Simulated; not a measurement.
System: interstitial Li in monoclinic HfO2 with all lengths changed by -1 % (charge state +1). Level of theory: PBE, PAW (plane waves to 420 eV).

96-site cell at the strained lattice (strain from the relaxed PBE one, atoms relaxed), the Γ point alone, smearing 0.01 eV, spin-restricted, no finite-size correction. Energies are static. Spin-orbit coupling is left out. The charge state is imposed; whether it is stable for some Fermi level was not computed. Sites that were not tried may lie lower.

Barriers: single points on a 2×2×2 k-point mesh shifted by half a step at the bands' geometries.

The step: Li moves alone to another site; the atom moves 3.34 Å along (0.00, 0.40, -0.50) of the unit cell; the moving atom starts with neighbours O at 1.81, O at 1.87, 2 O at 2.07, O at 2.17 Å and ends with O at 1.81, O at 1.87, 2 O at 2.07, O at 2.17 Å.

Q: What migration barrier of this step does PBE, PAW give?

A: 1.29 eV, the same both ways. At the saddle the moving atom has neighbours O at 1.67, O at 1.70, O at 1.77, O at 1.91 Å. The saddle point's order was not checked.
